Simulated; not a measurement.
## Worked sum: surface energy of the Y(0001) slab, the mean of its two faces

Subject: the surface energy of the Y(0001) slab, the mean of its two faces. Reaction: 9 Y (hcp) → cell A.

A: a slab of Y (hcp, P6₃/mmc) cut along (0001), 9 atoms, hexagonal cell of 3.65 Å (11.6 Å²), symmetry P-6m2, 22.7 Å thick under 16 Å of vacuum, in-plane vectors held at the crystal's; planes from bottom to top: Y × 9; all atoms within 0.5 Å of the crystal's sites, so no reconstruction; spin state with PBE: run without spin.

The program with PAW potentials; structures come from PBE relaxations, nuclei static, no net charge. The program runs with its default PAW set. Other levels take these structures. The lattices are those relaxed with PBE, so at other levels the solids can be strained, which adds to the spread. A D4 dispersion term was computed beside r2SCAN and is taken off; PBEsol was run without one.

Total energies of the cells in eV, at zero smearing width. They compare only within one column; the weights balance every element.

```json
[
 {"cell": "A: Y(0001) slab", "atoms": "9", "weight": "+1", "r2SCAN": "-34735.77646", "PBEsol": "-34153.98553"},
 {"cell": "Y (hcp)", "atoms": "2", "weight": "−9/2", "r2SCAN": "-7719.41315", "PBEsol": "-7590.12487"}
]
```

r2SCAN: (-34735.77646) − 9/2 × (-7719.41315) = 1.5827 eV; dividing by 2 × 11.553 Å² and converting at 16.022 J/m² per eV/Å² gives 1.10 J/m².

PBEsol: (-34153.98553) − 9/2 × (-7590.12487) = 1.5764 eV; dividing by 2 × 11.553 Å² and converting at 16.022 J/m² per eV/Å² gives 1.09 J/m².
